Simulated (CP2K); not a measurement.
Input and output of a self-consistent single point for the (111) slab of WC (cut from a parent of space group no. 187; 8 atoms in the cell) (CP2K)

Method of the run: CP2K with PBE, GPW, DZVP-MOLOPT-SR-GTH basis, GTH-PBE potentials (GTH_POTENTIALS).

This input was run:

```
&GLOBAL
  PROJECT bulk
  RUN_TYPE ENERGY_FORCE
  PRINT_LEVEL LOW
&END GLOBAL
&FORCE_EVAL
  METHOD Quickstep
  STRESS_TENSOR ANALYTICAL
  &DFT
    BASIS_SET_FILE_NAME BASIS_MOLOPT
    POTENTIAL_FILE_NAME GTH_POTENTIALS
    &QS
      METHOD GPW
      EPS_DEFAULT 1E-10
    &END QS
    &MGRID
      CUTOFF 500
      REL_CUTOFF 50
      NGRIDS 5
    &END MGRID
    &SCF
      SCF_GUESS ATOMIC
      EPS_SCF 1E-7
      MAX_SCF 100
      ADDED_MOS 12
      &DIAGONALIZATION
        ALGORITHM STANDARD
      &END DIAGONALIZATION
      &MIXING
        METHOD BROYDEN_MIXING
        ALPHA 0.2
        NBUFFER 10
      &END MIXING
      &SMEAR ON
        METHOD FERMI_DIRAC
        ELECTRONIC_TEMPERATURE [K] 580.23
      &END SMEAR
    &END SCF
    &KPOINTS
      SCHEME MONKHORST-PACK 5 5 1
    &END KPOINTS
    &XC
      &XC_FUNCTIONAL PBE
      &END XC_FUNCTIONAL
    &END XC
    &PRINT
      &MO
        EIGENVALUES T
        OCCUPATION_NUMBERS T
        NDIGITS 8
        FILENAME mo
        &EACH
          QS_SCF 0
        &END EACH
        ADD_LAST NUMERIC
      &END MO
      &MULLIKEN OFF
      &END MULLIKEN
    &END PRINT
  &END DFT
  &SUBSYS
    &CELL
      A 4.06927200 0.00000000 0.00000000
      B 0.93552000 3.96027600 0.00000000
      C 0.00000000 0.00000000 14.54020000
      PERIODIC XYZ
    &END CELL
    &COORD
      SCALED
      W        0.41605300     0.41605300     0.38848200
      W        0.81169500     0.81169500     0.47769600
      W        0.20733700     0.20733700     0.56691100
      W        0.60297800     0.60297800     0.65612600
      C        0.88489900     0.55156600     0.34387400
      C        0.28054100     0.94720800     0.43308900
      C        0.67618300     0.34284900     0.52230400
      C        0.07182400     0.73849100     0.61151800
    &END COORD
    &KIND W
      BASIS_SET DZVP-MOLOPT-SR-GTH-q14
      POTENTIAL GTH-PBE-q14
    &END KIND
    &KIND C
      BASIS_SET DZVP-MOLOPT-SR-GTH-q4
      POTENTIAL GTH-PBE-q4
    &END KIND
  &END SUBSYS
  &PRINT
    &FORCES ON
    &END FORCES
    &STRESS_TENSOR ON
    &END STRESS_TENSOR
  &END PRINT
&END FORCE_EVAL
```

Log, with long lists cut:

```
 GLOBAL| Method name                                                        CP2K
 GLOBAL| Project name                                                       bulk
 GLOBAL| Run type                                                   ENERGY_FORCE

 TOTAL NUMBERS AND MAXIMUM NUMBERS

  Total number of            - Atomic kinds:                                   2
                             - Atoms:                                          8
                             - Shell sets:                                     8
                             - Shells:                                        52
                             - Primitive Cartesian functions:                 44
                             - Cartesian basis functions:                    180
                             - Spherical basis functions:                    156

  Maximum angular momentum of- Orbital basis functions:                        3
                             - Local part of the GTH pseudopotential:          2
                             - Non-local part of the GTH pseudopotential:      4

 SCF PARAMETERS         Density guess:                                    ATOMIC
                        max_scf:                                             100
                        max_diis:                                              4
                        eps_scf:                                        1.00E-07
                        eps_diis:                                       1.00E-01
                        eps_eigval:                                     1.00E-05
                        level_shift [a.u.]:                             0.000000
                        added MOs                                        12    0
                        Mixing method:                            BROYDEN_MIXING
                                                charge density mixing in g-space
                        Smear method:                                FERMI_DIRAC
                        Electronic temperature [K]:                        580.2
                        Electronic temperature [a.u.]:                  1.84E-03
                        Accuracy threshold:                             1.00E-10
                        No outer SCF

 Extrapolation method: initial_guess

 Number of electrons:                                                         72
 Number of occupied orbitals:                                                 36
 Number of molecular orbitals:                                                48

 Number of orbital functions:                                                156
 Number of independent orbital functions:                                    156

 SCF WAVEFUNCTION OPTIMIZATION

  Step     Update method      Time    Convergence         Total energy    Change
     1 NoMix/Diag. 0.20E+00      -     2.12972886      -296.6562511742 -2.97E+02
     2 Broy./Diag. 0.20E+00      -     0.30954678      -297.0384248091 -3.82E-01
     3 Broy./Diag. 0.20E+00      -     0.13035680      -296.1589628061  8.79E-01
     4 Broy./Diag. 0.20E+00      -     0.08375471      -295.9457711152  2.13E-01
     5 Broy./Diag. 0.20E+00      -     0.05013619      -295.5581672086  3.88E-01
     6 Broy./Diag. 0.20E+00      -     0.03158650      -295.4354650540  1.23E-01
     7 Broy./Diag. 0.20E+00      -     0.01409510      -295.4459847808 -1.05E-02
   [... 17 lines left out ...]
    25 Broy./Diag. 0.20E+00      -     0.00000137      -295.4808461798  1.78E-05
    26 Broy./Diag. 0.20E+00      -     0.00000136      -295.4808403819  5.80E-06
    27 Broy./Diag. 0.20E+00      -     0.00000021      -295.4808391642  1.22E-06
    28 Broy./Diag. 0.20E+00      -     0.00000015      -295.4808387684  3.96E-07
    29 Broy./Diag. 0.20E+00      -     0.00000007      -295.4808395967 -8.28E-07

  *** SCF run converged in    29 steps ***

  Electronic density on regular grids:        -71.9999999996        0.0000000004
  Core density on regular grids:               71.9999999933       -0.0000000067
  Total charge density on r-space grids:       -0.0000000064
  Total charge density g-space grids:          -0.0000000064

  Overlap energy of the core charge distribution:               0.00000001727351
  Self energy of the core charge distribution:               -462.89987754172842
  Core Hamiltonian energy:                                    103.97260008990099
  Hartree energy:                                             100.85717810113782
  Exchange-correlation energy:                                -37.40899221676075
  Electronic entropic energy:                                  -0.00174804654375
  Fermi energy:                                                 0.10124951797104

  Total energy:                                              -295.48083959673608
  Total energy (extrapolated to T->0):                       -295.47996557346420

 ENERGY| Total FORCE_EVAL ( QS ) energy [hartree]           -295.480840053772567

 FORCES| Atomic forces [hartree/bohr]
 FORCES|   Atom     x               y               z               |f|
 FORCES|      1 -1.47319914E-02  3.26730068E-02 -1.57804620E-02   3.91609490E-02
 FORCES|      2  3.32211589E-03 -1.52880922E-02 -8.79043695E-03   1.79453058E-02
 FORCES|      3  2.91564399E-03 -1.15608348E-02  1.23144281E-03   1.19862560E-02
 FORCES|      4 -3.29130029E-03  1.30169910E-02 -5.77061678E-02   5.92475866E-02
 FORCES|      5 -4.14795211E-03 -2.27656047E-02  3.92047705E-02   4.55246339E-02
 FORCES|      6  1.62070203E-02  4.72238072E-03  1.73112673E-02   2.41795030E-02
 FORCES|      7 -8.04658421E-03  7.95981935E-03  1.61465942E-02   1.97184874E-02
 FORCES|      8  7.76050007E-03 -8.76043273E-03  8.39864692E-03   1.44051315E-02
 FORCES| Sum    -1.25477854E-05 -2.76659763E-06  1.56549684E-05
 FORCES| Total atomic force                                       2.02528768E-05

 STRESS| Analytical stress tensor [bar]
 STRESS|                        x                   y                   z
 STRESS|      x       -1.13335087444E+05  -1.90475550764E+04   7.65709779589E+03
 STRESS|      y       -1.90475550764E+04  -8.67402068536E+04   2.01965788659E+03
 STRESS|      z        7.65709779589E+03   2.01965788659E+03  -6.64911312070E+04
 STRESS| 1/3 Trace                                            -8.88554751680E+04
```

The run converged in 29 iterations.

The starting cell comes from a database of computed structures (which also holds hypothetical and non-ambient phases and stackings), without a prior relaxation at this level. The slab is cut from that crystal, and its faces are unrelaxed. Its lattice was rescaled in the plane by a random factor within 2.5 % of one. Spin polarisation is off. The two faces of this cut differ, and no dipole correction was used. Values carry the incompleteness of an atom-centred basis. Forces in this geometry exceed 1 eV/Å.

Cost on one core of a shared machine: roughly 70 s.
